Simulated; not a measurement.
Consider PbSe in the rock salt structure (space group Fm-3m, No. 225; a = 6.2178 Å). Axes: x, y, z lie along the cube axes.

The values are results of plane-wave PAW DFT at the PBE level (unnamed code 420 eV), no SOC, not measurements.

Strains are applied to the cell and any free atomic positions relax; under biaxial strain the out-of-plane vector relaxes too.

One change was made to it. Results:

```csv
quantity,base,after
energy relative to the base (free energy F),0 meV/atom,+0.6 meV/atom
band gap,0.43 eV,0.41 eV
```

### Question
Which change produced these results?
(A) biaxial strain −3.00 %, plane normal [001], relaxed out of plane
(B) biaxial strain −0.50 %, plane normal [001], relaxed out of plane
(C) biaxial strain −2.00 %, plane normal [001], relaxed out of plane

### Answer
B, biaxial strain −0.50 %, plane normal [001], relaxed out of plane. For comparison, the band gap in the other runs: biaxial strain −2.00 %, plane normal [001], relaxed out of plane gives 0.31 eV; biaxial strain −3.00 %, plane normal [001], relaxed out of plane gives 0.22 eV.

Spin-orbit coupling, missing from the scalar runs, can matter with Pb. No phonon test of stability was made. A zero or small gap of PbSe under biaxial strain −3.00 %, plane normal [001], relaxed out of plane can be the functional's error rather than a property of the material.
